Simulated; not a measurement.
The parent structure is WC (space group P-6m2, No. 187; a = 2.9225 Å, c = 2.8462 Å; relaxed with 0.1 eV smearing). Axes: x lies along a and z along c of the hexagonal cell.

Level of theory: PBE (plane waves to 420 eV, PAW, no spin-orbit coupling).

The change: the symmetric strain tensor [0.0230 0.0020 -0.0007; 0.0020 -0.0296 -0.0064; -0.0007 -0.0064 -0.0093]; the atoms relax in the strained cell.

Problem. What happens to the energy relative to the base and stress?

Solution. The energy increases by 27 meV/atom; the stress (xx, yy, zz, yz, xz, xy; compression positive) comes out as (-6.3, 17.8, 10.3, 4.1, 0.4, -1.1) GPa.

Whether these cells are dynamically stable was not tested. All final runs are without spin polarisation.

The program is an electronic-structure code.
